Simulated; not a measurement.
**A self-consistent single point of VRu (P4mm, 2 atoms in the cell) with the unnamed code**

Method: LDA (PW92), default PAW files made with PBE (plane waves; the unnamed code).

Input:

Unnamed-code input:
```yaml
# VRu
crystal:
  lattice:
    - [3.01183800, 0.00000000, 0.00000000]
    - [0.00000000, 3.01183800, 0.00000000]
    - [0.00000000, 0.00000000, 3.01183800]
  atoms:
    - { symbol: V, position: [0.50000000, 0.50000000, 0.51660100], spin: 2.0 }
    - { symbol: Ru, position: [0.00000000, 0.00000000, 0.00000000] }
basis:
  ecutwfc: 420.0
kpoints:
  mp_grid: { grid: [11, 11, 11] }
hamiltonian:
  xc: lda
  pseudopotentials: { kind: paw }
magnetization:
  spin_polarized: true
scf:
  occupations: { method: gaussian, width: 0.1 }
output:
  forces: true
  eigenvalues: true
  stress: true
```

The program printed (abridged):

```
WARN dft: RAYON_NUM_THREADS=1 ignored (pool sized by the plan → 1); use --threads N
Pseudopotentials: kind: paw
Pseudopotential: V, paw, valence charge 13
Pseudopotential: Ru, paw, valence charge 16
Crystal: 2 atoms, lattice volume = 27.321 Å³
Basis set: ecut = 420 eV, 515 PW (Γ)
Bands: 20, of which v1, the nominal top of the filled ones, is band 15 counted from 1 (14 counted from 0)
Symmetry: 8 space group operations
Space group: P4mm (ITA 99), of the structure as read, at distance tolerance 3.0e-5 Å
Magnetic group: BNS 99.163 (UNI 823), of the structure as read, at distance tolerance 3.0e-5 Å
k-points: 126 of 1331 (time reversal used)
PAW frozen core: V, regenerated for the run's functional, and the local potential with it
PAW frozen core: Ru, regenerated for the run's functional, and the local potential with it
Initial density: superposition of atomic densities (chi_scale 0.1, normalization cell)
Starting moments: Σ|m| = 2 μB on 1 of 2 sites
Initial wavefunctions: pseudopotential atomic-orbital guess
Eigensolver: davidson
Functional: x = slater, c = lda
SCF iter   1: F=—  HF=-8621.173146 eV  |F-HF|=—  |Δ(HF+E_count)|=         —  Δρ=1.28e-1 (↑1.28e-1 ↓9.31e-2)  dr2=5.13e0  dr2_m=1.97e0  M=0.259 μB ∫|m|=0.314 μB  β_m=0.30  ethr=3.10e-3  ⟨swp⟩=5.0  Hψ=19992  notcnv=0
Mixer restart at iter 1: flushing history
all-band conjugate gradients solve this SCF's bands
preconditioner: auto → none
SCF iter   2: F=—  HF=-8619.727572 eV  |F-HF|=—  |Δ(HF+E_count)|=         —  Δρ=8.10e-2 (↑8.10e-2 ↓5.96e-2)  dr2=1.86e0  dr2_m=8.31e-1  M=0.342 μB ∫|m|=0.402 μB  β_m=0.30  ethr=3.10e-3  ⟨swp⟩=2.5  Hψ=10389  notcnv=0  defer=170
Mixer restart at iter 2: flushing history
SCF iter   3: F=—  HF=-8619.157729 eV  |F-HF|=—  |Δ(HF+E_count)|=         —  Δρ=4.82e-2 (↑4.82e-2 ↓2.87e-2)  dr2=2.42e-1  dr2_m=3.22e-1  M=0.438 μB ∫|m|=0.489 μB  β_m=0.30  ethr=3.10e-3  ⟨swp⟩=2.0  Hψ=8700  notcnv=0  defer=170
Mixer restart at iter 3: flushing history
   [... lines left out ...]
SCF iter  15: F=—  HF=-8619.082231 eV  |F-HF|=—  |Δ(HF+E_count)|=   3.33e-7  Δρ=2.53e-5 (↑2.53e-5 ↓1.18e-5)  dr2=4.32e-7  dr2_m=1.86e-8  M=0.001 μB ∫|m|=0.001 μB  β_m=0.58  ethr=1.48e-9  ⟨swp⟩=2.3  Hψ=8986  notcnv=0  defer=92
SCF iter  16: F=—  HF=-8619.082231 eV  |F-HF|=—  |Δ(HF+E_count)|=   6.29e-8  Δρ=4.09e-6 (↑3.65e-6 ↓4.09e-6)  dr2=1.04e-9  dr2_m=3.00e-9  M=0.000 μB ∫|m|=0.000 μB  β_m=0.64  ethr=1.48e-9  ⟨swp⟩=2.2  Hψ=6814  notcnv=0  defer=92
SCF iter  17: F=—  HF=-8619.082231 eV  |F-HF|=—  |Δ(HF+E_count)|=  5.66e-10  Δρ=1.04e-6 (↑1.04e-6 ↓8.91e-7)  dr2=1.12e-10  dr2_m=1.66e-10  M=-0.001 μB ∫|m|=0.001 μB  β_m=0.80  ethr=3.58e-12  ⟨swp⟩=2.8  Hψ=9395  notcnv=0  defer=92
SCF iter  18: F=-8619.082231 eV  HF=-8619.082231 eV  |F-HF|=1.16e-9  |Δ(HF+E_count)|=  3.86e-10  Δρ=1.01e-6 (↑7.16e-7 ↓1.01e-6)  dr2=1.25e-9  dr2_m=1.13e-11  M=-0.001 μB ∫|m|=0.001 μB  ethr=1.00e-12  ⟨swp⟩=2.7  Hψ=14419  notcnv=0
SCF 1 converged in 18 iterations: F = -8619.082231 eV  dr2 = 1.25e-9
Crystal: 2 atoms, lattice volume = 27.321 Å³
Initial density: read from a saved state, or passed on in memory by an earlier SCF of this step, an earlier step, the calling program or the single point that …
Starting moments: Σ|m| = 2 μB on 1 of 2 sites; this step starts from the density that it was given
Initial wavefunctions: those read from a saved state, or passed on in memory by an earlier step or the calling program
iter 1 solved again at ethr=4.30e-12 eV; its pass at ethr=3.45e-6 eV (dr2=1.25e-9 eV) is discarded
SCF iter   1: F=—  HF=-8619.082231 eV  |F-HF|=—  |Δ(HF+E_count)|=         —  Δρ=1.01e-6 (↑7.16e-7 ↓1.01e-6)  dr2=1.25e-9  dr2_m=1.13e-11  M=-0.001 μB ∫|m|=0.001 μB  ethr=4.30e-12  ⟨swp⟩=1.0  Hψ=26284  notcnv=0
preconditioner: auto → none
SCF iter   2: F=—  HF=-8619.082118 eV  |F-HF|=—  |Δ(HF+E_count)|=   1.12e-4  Δρ=2.42e-4 (↑2.42e-4 ↓2.04e-4)  dr2=1.04e-5  dr2_m=1.08e-5  M=0.184 μB ∫|m|=0.198 μB  ethr=3.45e-6  ⟨swp⟩=1.0  Hψ=19237  notcnv=0
SCF iter   3: F=—  HF=-8619.082226 eV  |F-HF|=—  |Δ(HF+E_count)|=   1.08e-4  Δρ=3.59e-5 (↑2.18e-5 ↓3.59e-5)  dr2=2.62e-7  dr2_m=1.68e-7  M=0.049 μB ∫|m|=0.052 μB  ethr=9.10e-8  ⟨swp⟩=1.0  Hψ=11089  notcnv=0
SCF iter   4: F=—  HF=-8619.082231 eV  |F-HF|=—  |Δ(HF+E_count)|=   4.31e-6  Δρ=3.80e-6 (↑3.80e-6 ↓3.19e-6)  dr2=1.95e-8  dr2_m=3.91e-11  M=0.001 μB ∫|m|=0.001 μB  ethr=3.45e-10  ⟨swp⟩=1.0  Hψ=11093  notcnv=0
SCF iter   5: F=-8619.082231 eV  HF=-8619.082231 eV  |F-HF|=1.06e-10  |Δ(HF+E_count)|=   1.37e-9  Δρ=3.24e-7 (↑3.24e-7 ↓2.33e-7)  dr2=1.20e-10  dr2_m=4.33e-12  M=0.000 μB ∫|m|=0.000 μB  ethr=7.30e-11  ⟨swp⟩=1.0  Hψ=11088  notcnv=0
an SCF along what the orbitals of the run's state read of its open shells (or to have them read …
Crystal: 2 atoms, lattice volume = 27.321 Å³
   [... lines left out ...]
preconditioner: auto → none
spin-set hold released at iteration 8 (site moments contracting)
iter 23 did not close the SCF: its close was put off for a magnetic moment that had not settled (scf_convergence_deferred on its scf_iter line)
iter 24 did not close the SCF: its close was put off for a magnetic moment that had not settled (scf_convergence_deferred on its scf_iter line)
iter 25 did not close the SCF: its close was put off for a magnetic moment that had not settled (scf_convergence_deferred on its scf_iter line)
iter 26 did not close the SCF: its close was put off for a magnetic moment that had not settled (scf_convergence_deferred on its scf_iter line)
WARN: the starting moments were not kept: the SCF closed with an absolute magnetisation of 5.6e-4 μB, where they sum to 2 μB in size (1 site) …
Absolute magnetization: 0.0006 μB (∫|ρ↑−ρ↓|, with the PAW one-centre terms)
Free energy (F): -8619.082231 eV
Fermi energy:    20.144370 eV
   [... lines left out ...]
--- Stress (GPa, compression-positive) ---
      -16.109670       0.000000       0.000000
        0.000000     -16.109670       0.000000
        0.000000       0.000000     -15.860313
  P = ⅓ Tr σ = -16.0266 GPa (-160.266 kbar)
  The stress holds the Pulay correction. Without it, at fixed plane waves, as pw.x and ABINIT print it: P = -16.0837 GPa
--- Band table (eV; the first three rows and the last of 252) ---
  k-point 0 ↑: bands = ["-52.9425", "-44.0764", "-22.9286", "-22.9286", "-22.9245", "-18.1377", "-18.1377", "-18.1370", "12.2201", "14.5487", "14.5626", "18.0616", "18.0789", "18.0789", "20.7286", "20.7531", "22.3167", "22.3167", "22.3340", "29.2636"]
  k-point 1 ↑: bands = ["-52.9412", "-44.0756", "-22.9373", "-22.9259", "-22.9259", "-18.1524", "-18.1391", "-18.1391", "12.3950", "14.6327", "14.6904", "18.0566", "18.0566", "18.1235", "20.6068", "20.7825", "22.0381", "22.0381", "22.2433", "28.6258"]
  k-point 2 ↑: bands = ["-52.9379", "-44.0735", "-22.9717", "-22.9188", "-22.9188", "-18.1934", "-18.1426", "-18.1426", "12.8945", "14.8784", "15.0455", "18.0033", "18.0033", "18.3038", "20.1957", "20.9326", "21.3964", "21.3964", "21.9864", "27.1003"]
  k-point 125 ↓: bands = ["-52.8995", "-44.0359", "-23.0583", "-23.0565", "-23.0525", "-18.2961", "-18.2959", "-18.2916", "15.9193", "16.0192", "16.0197", "17.9597", "17.9638", "17.9883", "20.4166", "20.4195", "21.6351", "21.6360", "28.2559", "29.2237"]
```

The run converged, with 50 iterations in all over three SCF loops.

The starting cell comes from a database of computed structures (which also holds hypothetical and non-ambient phases and stackings), without a prior relaxation at this level. Its lattice was rescaled by up to half a per cent. One atom was moved a little off its site on purpose. The starting moments vanished: the run ended non-magnetic, which need not be the lowest state. The program warned that a starting moment was not kept. With a pressure of about -16 GPa the cell is away from its equilibrium volume at this level. The unnamed code's pressure includes its estimate of the finite-basis (Pulay) stress.

Cost on one core of a shared machine: roughly 2 min.
